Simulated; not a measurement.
The reference is BeS in the zinc blende structure (space group F-43m, No. 216).

```yaml
crystal:
  lattice:
    - [0.00000, 2.43806, 2.43806]
    - [2.43806, 0.00000, 2.43806]
    - [2.43806, 2.43806, 0.00000]
  atoms:
    - { symbol: Be, position: [0.00000, 0.00000, 0.00000] }
    - { symbol: S, position: [0.25000, 0.25000, 0.25000] }
```

Cartesian axes are those of the cell as printed.

Computed with PBE, spin-orbit coupling left out.

Strains are applied to the cell and any free atomic positions relax; under biaxial strain the out-of-plane vector relaxes too.

One change was made to it. Results:

```csv
quantity,base,after
band gap,3.15 eV,3.08 eV
energy relative to the base (free energy F),0 meV/atom,+0.4 meV/atom
smallest direct gap,5.61 eV,5.58 eV
```

### Question
What was done to the base?
A. biaxial strain +1.50 %, plane normal [001], relaxed out of plane
B. biaxial strain +3.00 %, plane normal [001], relaxed out of plane
C. biaxial strain +2.50 %, plane normal [001], relaxed out of plane
D. biaxial strain −2.50 %, plane normal [001], relaxed out of plane
E. biaxial strain +0.50 %, plane normal [001], relaxed out of plane

### Answer
E, biaxial strain +0.50 %, plane normal [001], relaxed out of plane. For comparison, the band gap in the other runs: biaxial strain +3.00 %, plane normal [001], relaxed out of plane gives 2.81 eV; biaxial strain +1.50 %, plane normal [001], relaxed out of plane gives 2.97 eV; biaxial strain +2.50 %, plane normal [001], relaxed out of plane gives 2.86 eV; biaxial strain −2.50 %, plane normal [001], relaxed out of plane gives 2.88 eV.

Whether these cells are dynamically stable was not tested.
